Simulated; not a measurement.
The reference is ZnS in the zinc blende structure (space group F-43m, No. 216; a = 5.443 Å).

(Cell as relaxed with PBE.)

Levels (PAW): PBE (420 eV, scalar-relativistic without spin-orbit coupling); PBEsol (420 eV, no spin-orbit coupling).

Each level relaxes its own structure.

```tsv
base	PBE	PBEsol
volume per atom	20.16 Å³	19.21 Å³
lattice parameter a	5.443 Å	5.357 Å
band gap	2.02 eV	2.09 eV
```

Now apply this change: a hydrostatic pressure of 1.8 GPa.

```json
[
 {"quantity": "hole mass (degenerate bands, along [100])", "PBE": "0.19, 0.70, 0.70 mₑ (at Γ)", "PBEsol": "___"},
 {"quantity": "band gap", "PBE": "2.12 eV", "PBEsol": "___"},
 {"quantity": "lattice parameter a", "PBE": "5.399 Å", "PBEsol": "___"}
]
```

Q: What does PBEsol give?

A: 
- hole mass (degenerate bands, along [100]), PBEsol: 0.19, 0.64, 0.64 mₑ (at Γ)
- band gap, PBEsol: 2.18 eV
- lattice parameter a, PBEsol: 5.318 Å

PBE's band gap lies 0.06 eV below PBEsol's; PBE's lattice parameter a lies 0.081 Å above PBEsol's (1.5 %). Neither level is exact; PBEsol is the comparison here, not a measurement.

Load acts through the strain it causes; cell and atoms are relaxed under it. Effective masses come from finite differences of ±0.01 Å⁻¹. No phonon test of stability was made.
